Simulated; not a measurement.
Here is the system:

```
CELL_PARAMETERS angstrom
     -0.01672     2.92304     2.95675
      2.92304    -0.01672     2.95675
      2.90632     2.90632     0.00000
ATOMIC_POSITIONS crystal
  In 0.99902 0.99902 0.00098
  P  0.25098 0.25098 0.24902
```

The numbers are results of r2SCAN with spin-orbit coupling, rigid bands (plane waves, PAW), not measurements. Condition of this run: uniaxial stress along [110] of 1 GPa (compression positive) (the target of the relaxation). Geometry: cell and atoms relaxed with PBEsol, then loaded as said.

**Question.** What conductivity effective mass do dilute holes have at 300 K?

**Answer.** 0.36 (x), 0.36 (y), 0.55 (z) mₑ, each as n e² τ/σ along a cube axis. Equal x and y values don't mean an isotropic plane: the conductivity has a large xy term, and holes are much lighter along the stress axis [110] than along [1-10].

**Question.** Predict the electron conductivity mass (n e² τ/σ) at 300 K, by direction if it differs.

**Answer.** 0.090 (x), 0.090 (y), 0.092 (z) mₑ.

**Question.** And the band gap?

**Answer.** 1.07 eV at this level; semilocal functionals usually fall short of the measured gap.

Rigid bands, one relaxation time for all states, no polarons. Geometry: cell and atoms relaxed with PBEsol.
